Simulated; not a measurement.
The parent structure is ZnCu2SnS4 (space group I-4, No. 82; a = 5.468 Å, c = 10.935 Å). Axes: x, y, z lie along a, b, c of the conventional cell.

Method: PBE, PAW, 420 eV (no spin-orbit coupling).

Before the change:

| Property | Value |
|---|---|
| Pressure | 0.0 GPa |

Now apply this change: the cell is stretched by 1.28 % along y with no lateral relaxation, atoms relaxed at fixed cell.

### Question
What happens to the pressure?

### Answer
The pressure (mean of the normal stresses, compression positive) goes from zero to -0.8 GPa.

### Question
How does this affect the energy relative to the base?

### Answer
The energy goes up by 1.0 meV/atom.

The cells carry an imposed strain or load. Whether these cells are dynamically stable was not tested. All final runs are without spin polarisation. Gaps under 0.05 eV, about the width of the smearing, are given as zero.
